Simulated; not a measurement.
## PBE against PBEsol: CuCl, Cl → P

Take CuCl in the zinc blende structure (space group F-43m, No. 216; a = 5.424 Å) as the base.

(Cell as relaxed with PBE.)

Levels (PAW): PBE (420 eV, no SOC); PBEsol (420 eV, no SOC).

Each level relaxes its own structure.

```tsv
base	PBE	PBEsol
volume per atom	19.95 Å³	18.50 Å³
lattice parameter a	5.424 Å	5.290 Å
band gap	0.53 eV	0.55 eV
```

Modification: P takes the place of Cl on all its sites, then cell and atoms are relaxed.

| quantity | PBE | PBEsol |
|---|---|---|
| volume per atom | 17.61 Å³ | 16.82 Å³ |
| band gap | zero | zero |

PBE's volume per atom lies 0.781 Å³ above PBEsol's (4.6 %); the two agree on the band gap. Neither level is exact; PBEsol is the comparison here, not a measurement.

Stability against distortions was not tested. As relaxed here, CuP is a hypothetical phase, not in the database extracts checked. No Hubbard U is applied. All final runs are without spin polarisation.
